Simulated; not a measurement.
(Al,Ga)As alloys, zinc blende start, 32-atom cells

Cells and atoms relaxed. Order is of the mixed sites (0 random, negative unlike neighbours favoured); cells of high symmetry are ordered arrangements. Sheared cells and those that changed their type are left out. Enthalpies are against end members in the zinc blende type.

Computed with PBE (plane waves to 420 eV, PAW). Scalar-relativistic, without spin–orbit coupling; PBE gaps are too small against experiment.

```csv
site fractions,space group,order in the first shell,volume (Å³/atom),mixing enthalpy (meV a site of the first mixed sublattice),PBE gap (eV)
"(1) Al 0.125, Ga 0.875",Fmm2,-0.05,23.67,3,0.36
"(2) Al 0.125, Ga 0.875",Fmm2,-0.05,23.67,3,0.36
"(3) Al 0.250, Ga 0.750",P1,-0.06,23.65,5,0.55
"(4) Al 0.375, Ga 0.625",C2,-0.07,23.63,6,0.74
"(5) Al 0.500, Ga 0.500",P1,-0.08,23.60,6,0.92
"(6) Al 0.500, Ga 0.500",C2,0.00,23.60,6,0.94
"(7) Al 0.500, Ga 0.500",P-4m2,-0.33,23.60,7,0.86
"(8) Al 0.500, Ga 0.500",P1,-0.04,23.60,6,0.93
"(9) Al 0.625, Ga 0.375",C2,-0.07,23.57,6,1.12
"(10) Al 0.625, Ga 0.375",P1,-0.02,23.57,5,1.13
"(11) Al 0.625, Ga 0.375",C222,-0.24,23.58,6,?
"(12) Al 0.625, Ga 0.375",Cm,-0.07,23.57,6,1.11
"(13) Al 0.750, Ga 0.250",P1,-0.06,23.58,5,1.30
"(14) Al 0.750, Ga 0.250",P1,-0.06,23.58,5,1.30
```

**Question.** What belongs in the gaps?

**Answer.** 
- (11) Al 0.625, Ga 0.375, PBE gap (eV): 1.00
